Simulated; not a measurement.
Structure of partly ordered In10Ga10Zn10O40 on rock-salt TiN (001) (periodic cell): The first 72 atoms are the crystal; the cell repeats, so the film has two interfaces. The lateral cell is the crystal's; the film's thickness and make-up were set by hand, and it can trade atoms with the crystal's faces. No test for moments was run.

The film was packed at random, melted and quenched by ab initio MD while the crystal's atoms were held, annealed with the faces free, and all was then relaxed with DFT. The hot cell started wider than the set density and was brought back towards it in steps. It is a model cell: composition and starting density were chosen by hand. No dispersion term was used.

```xyz
142
Lattice="9.0090 0.0000 0.0000 0.0000 9.0090 0.0000 0.0000 0.0000 20.3689" Properties=species:S:1:pos:R:3 pbc="T T T"
N      0.1024     0.3291     0.2549
N      0.1143     3.3436     0.3018
N      0.0871     6.3304     0.2332
N      3.0874     0.3175     0.2738
N      3.0761     3.3384     0.2595
N      3.0944     6.3260     0.2411
N      6.0997     0.3360     0.2942
N      6.1090     3.3097     0.2825
N      6.0985     6.3349     0.2177
N      1.6020     1.8156     2.3255
N      1.6054     4.8333     2.3095
N      1.5985     7.8202     2.3035
N      4.6099     1.8172     2.3332
N      4.6106     4.8236     2.3358
N      4.6068     7.8209     2.3180
N      7.6143     1.8175     2.3404
N      7.6088     4.8278     2.3255
N      7.6108     7.8263     2.3211
N      0.1093     0.3078     4.5164
N      0.1141     3.3136     4.5159
N      0.1101     6.3192     4.5027
N      3.1141     0.3045     4.5086
N      3.1235     3.3086     4.5027
N      3.1162     6.3181     4.4902
N      6.1157     0.3093     4.5368
N      6.1275     3.3124     4.5235
N      6.1195     6.3205     4.5151
N      1.6316     1.8207     6.5464
N      1.6473     4.7769     6.5362
N      1.6038     7.8013     6.5548
N      4.6271     1.8035     6.5617
N      4.6467     4.8000     6.5322
N      4.6291     7.8058     6.5662
N      7.6360     1.7996     6.6069
N      7.6251     4.8290     6.5374
N      7.6078     7.8128     6.5780
Ti     1.5923     1.8323     0.2211
Ti     1.5792     4.8546     0.2227
Ti     1.5900     7.8037     0.1730
Ti     4.6034     1.7709     0.2196
Ti     4.5984     4.8388     0.2920
Ti     4.5969     7.8447     0.1360
Ti     7.6191     1.8308     0.1833
Ti     7.6303     4.8570    20.3677
Ti     7.5701     7.8486    20.3046
Ti     0.0897     0.3023     2.3676
Ti     0.0928     3.3402     2.3776
Ti     0.0744     6.3310     2.3587
Ti     3.1042     0.3047     2.3661
Ti     3.0983     3.3161     2.3530
Ti     3.1044     6.3360     2.3514
Ti     6.1211     0.3020     2.3860
Ti     6.1366     3.3199     2.3704
Ti     6.1334     6.3368     2.3648
Ti     1.6344     1.8164     4.4522
Ti     1.6336     4.8064     4.4563
Ti     1.6102     7.8134     4.4473
Ti     4.6041     1.8097     4.4652
Ti     4.6145     4.8084     4.4443
Ti     4.6150     7.8190     4.4611
Ti     7.6236     1.8032     4.4824
Ti     7.6215     4.8319     4.4888
Ti     7.6073     7.8186     4.4779
Ti     0.1121     0.2878     6.6886
Ti     0.1879     3.2843     6.6354
Ti     0.1051     6.3543     6.6911
Ti     3.0866     0.2890     6.7358
Ti     3.1896     3.2773     6.8221
Ti     3.1560     6.3026     6.7557
Ti     6.0894     0.2889     6.6917
Ti     6.1295     3.3353     6.6958
Ti     6.1130     6.3226     6.6825
In     4.8795     6.2649    17.5567
In     4.5174     4.9554     9.8480
In     6.5195     8.7346    16.7112
In     7.4521     0.5285    12.8616
In     2.3597     0.6041    12.3037
In     0.7733     8.8607    14.8002
In     7.6935     1.7628     9.2339
In     6.0894     3.1288    17.9998
In     1.2439     3.4028    11.8061
In     4.4329     0.9748    15.2925
Ga     5.1380     7.3618    12.6545
Ga     0.4179     5.8822    13.9450
Ga     3.0294     3.2938    18.1701
Ga     3.3369     6.0975    14.4604
Ga     2.1951     3.1899    15.1151
Ga     1.5017     8.2914     9.4884
Ga     1.5411     6.4022    17.2279
Ga     7.6985     4.9074     9.0532
Ga     7.1680     3.6863    12.1034
Ga     6.4684     5.1984    15.0235
Zn     4.2011     1.5063     9.4276
Zn     2.4386     6.8191    11.3170
Zn     3.0349     0.2399    17.9087
Zn     0.1080     0.4118    18.0560
Zn     7.8216     2.5097    15.1436
Zn     4.6872     2.5696    12.5475
Zn     0.1166     3.4342    17.8058
Zn     8.5342     6.6317    11.8091
Zn     5.9400     7.8348     9.8307
Zn     1.6071     4.8061     8.9957
O      0.5364     6.7695    15.6554
O      8.3527     0.6494    16.1875
O      4.1777     1.1530    11.3042
O      7.7568     1.9366    18.5989
O      6.9850     7.7991    11.5957
O      7.6302     4.6411    18.5659
O      5.9961     0.4610     8.7400
O      3.4264     3.2828     8.6774
O      0.0682     3.4538     8.6141
O      1.6495     1.9013    18.5594
O      4.5084     8.0081    18.5750
O      7.8290     4.8151    13.7983
O      4.5447     4.5590    18.6181
O      7.8764     2.0117    11.2777
O      5.5847     8.7875    13.7608
O      1.6286     4.7826    18.3491
O      1.5035     7.8755    18.4340
O      3.1071     7.4382    13.1710
O      3.1549     6.1504     8.5419
O      8.1055     4.8889    10.9278
O      0.5015     3.1898    15.8568
O      5.4196     3.9949    11.4827
O      2.5475     0.2479    15.9791
O      3.2617     2.1275    13.8841
O      2.0455     4.7835    14.0479
O      5.0836     5.7693    13.8748
O      4.5117     6.9361    10.9232
O      0.1143     0.2717     8.6419
O      7.5565     8.0602    18.5231
O      4.4243     1.8887    18.6151
O      0.1104     6.1696     8.5796
O      6.4367     6.5957    16.2705
O      6.3747     3.4532     8.6519
O      6.5725     2.4498    13.5185
O      3.5053     3.1553    16.3827
O      2.4251     4.9112    10.8062
O      6.1924     6.1350     8.7179
O      3.2055     6.2798    16.3090
O      2.9473     0.2105     8.5859
O      6.4201     3.6246    16.0246
```

Method: PBE, scalar-relativistic without spin-orbit coupling (plane waves to 420 eV, PAW). Sampling: a 3×3×1 Γ-centred mesh; Fermi-Dirac width 0.1 eV; no spin polarisation. On the 2D mesh stress components reach 3.0 GPa and force components 0.06 eV/Å. The crystal spans z = 20.3 to 6.8 Å across the cell's face (c = 20.4 Å).

The quench (nominally 300 K/ps over its main leg) was far faster than any real one, so the model tends to hold more defects than a real film. A cell of this size samples the disorder only roughly.

log10 of the states by slice (weights in the atoms' Voronoi cells, binned by the atoms' height, so slices without atoms are blank; states per eV and 1 Å slice, plus 0.01; Gaussian width 0.15 eV), x = z in Å, y = E - EF in eV:

```
|@ @ @ @ #+=*+++*++*%|
|@ @ @ @ *+=*+++*++*#|
|@ @ @ @ *+=*+++*++*#|
|% % % @ *+-+=+=+=+**|
|% % % % +=-++=++=++*|
|% % % % +=-++==+==+*|
|% % % % +-:==--=--++|
|# % % # =-:=+=--::==|
|# # # # ==-+*+==::-=|
|# % % # =-:-=-::.:==|
|# # # # =::=:-::.:==|
|# # # * =-=*=+==::==|
|* * * * =-=*=+=+=:=-|
|+ + + + ===*+*=*+-=:|
|+ * * + ++=#+*=*+-=:|
|* + * * *++#**+#+=+:|
|# * * # #+*#*#+%*+#-|
|% # # % %*#%*%+%**%=|
|% # # % %*#%*%+%**%+|
|% # # % %*#%*%+%#*%+|
|% % % % %*#%*%*%#*%+|
|% % % % %*##*%*%#*%+|
|% % % % %*##*%*%#*%+|
|% % % % %**#*#*#**%+|
|@ @ @ @ %**#*#*#**%*|
|@ @ @ @ %**#*#*#**%*|
|@ @ @ @ %**#*#*#**%*|
|% @ @ @ %**#*#*#*#%+|
|% @ @ % %#*#*#*#*#%+|
|% % % % %#*###*#*#%+|
|% % % % %#*###*#*##+|
|% @ % % %%*#####*%#+|
```
Scale: ten equal steps from -2.000 (start of ' ') to 1.491 (end of '@'), in the order ' .:-=+*#%@'; x runs from 0.509 to 19.9, y from -6.00 (bottom) to 1.75 (top).

The crystal has no gap. Summed from the Fermi level, the states in the middle of the film pass 0.03 per atom as follows. Filled states set in 0.2 eV below the Fermi level and empty ones 0.6 eV above. These are onsets in a thin model, which defect states and tails from the crystal can set; they aren't measured barriers. The first filled states in the film are gap states: its filled states pass 0.2 per atom only at -1.8 eV. Semilocal gaps of insulators fall short by up to several eV, and these onsets with them.
